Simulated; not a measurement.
V3Ga, response to strain

Take V3Ga in the A15 (Cr3Si type) structure (space group Pm-3n, No. 223; a cell from a computed database, its experimental status unchecked) as the base.

```
CELL_PARAMETERS angstrom
      4.72260     0.00000     0.00000
      0.00000     4.72260     0.00000
      0.00000     0.00000     4.72260
ATOMIC_POSITIONS crystal
  V  0.50000 0.25000 0.00000
  V  0.50000 0.75000 0.00000
  V  0.25000 0.00000 0.50000
  V  0.75000 0.00000 0.50000
  V  0.00000 0.50000 0.25000
  V  0.00000 0.50000 0.75000
  Ga 0.50000 0.50000 0.50000
  Ga 0.00000 0.00000 0.00000
```

Cartesian axes are those of the cell as printed.

Strains are applied to the cell and any free atomic positions relax.

Method: plane-wave PAW DFT at the PBEsol level (unnamed code 420 eV), without spin-orbit coupling.

Notes on the quantities. energy relative to the base: free energy F.

```csv
change,pressure,energy relative to the base,volume per atom,space group
base,0.0 GPa,0 meV/atom,13.17 Å³,Pm-3n (No. 223)
isotropic strain −1.10 %,6.6 GPa,+8.6 meV/atom,12.74 Å³,Pm-3n (No. 223)
uniaxial strain ε_xx = +2.22 %,-3.8 GPa,+4.4 meV/atom,13.46 Å³,P4_2/mmc (No. 131)
uniaxial strain ε_yy = +0.53 %,-1.0 GPa,+0.3 meV/atom,13.24 Å³,P4_2/mmc (No. 131)
tensor shear ε_yz = +3.71 %,0.6 GPa,+6.8 meV/atom,13.15 Å³,Cccm (No. 66)
```

Without a gap, meshes like the base's 10×10×10 leave anisotropic stresses uncertain by several tenths of a GPa, and small strain energies with them. No phonon test of stability was made. Starting moments died away, wholly or in part, for the base; another magnetic solution may exist. All final runs are without spin polarisation. V3Ga has a high density of states at the Fermi level and may be magnetic at this level.
